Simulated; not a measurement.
Base system: Rh in the fcc (Cu type) structure (space group Fm-3m, No. 225; a = 3.832 Å; relaxed with 0.1 eV smearing). Axes: x, y, z lie along the cube axes.

Computed with DFT with PBE, PAW potentials and a 420 eV plane-wave cutoff, scalar-relativistic without spin-orbit coupling.

Base values:

| Property | Result |
|---|---|
| Pressure | 0.0 GPa |

Perturbation: uniaxial strain ε_zz = −2.01 %, all other strain components held at zero; the atoms relax in the strained cell.

Task: Predict the new pressure.

Result: The pressure (mean of the normal stresses, compression positive) goes from zero to 5.5 GPa.

Stability against distortions was not tested. All final runs are without spin polarisation.
